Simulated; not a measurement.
Start from Co₂P (space group P-62m, No. 189; a = 5.6557 Å, c = 3.3597 Å; ferromagnetic; a cell from a computed database, its experimental status unchecked).

All numbers come from an electronic-structure code, PBEsol, PAW, cutoff 420 eV, without spin-orbit coupling.

For the base:

Band gap: zero
Lattice parameter a: 5.656 Å
c/a ratio: 0.594
Largest site moment: 0.76 μB

It is then changed as follows: C takes the place of P on all its sites; the structure is relaxed again.

Tabulated Pauling electronegativity and covalent radius: P 2.19, 1.07 Å; C 2.55, 0.76 Å.

Predict the new band gap, lattice parameter a, c/a ratio and largest site moment.

The band gap remains zero; the lattice parameter a drops by 0.540 Å to 5.116 Å; the c/a ratio goes up by 0.050 to 0.644; the largest site moment goes up by 0.32 μB (0.76 μB → 1.08 μB).

The magnetic state is the one reached from the starting moments; the real material's order can differ, and small cells can't hold many antiferromagnetic ones. Whether these cells are dynamically stable was not tested. As relaxed here, Co2C is a hypothetical phase, not in the database extracts checked.
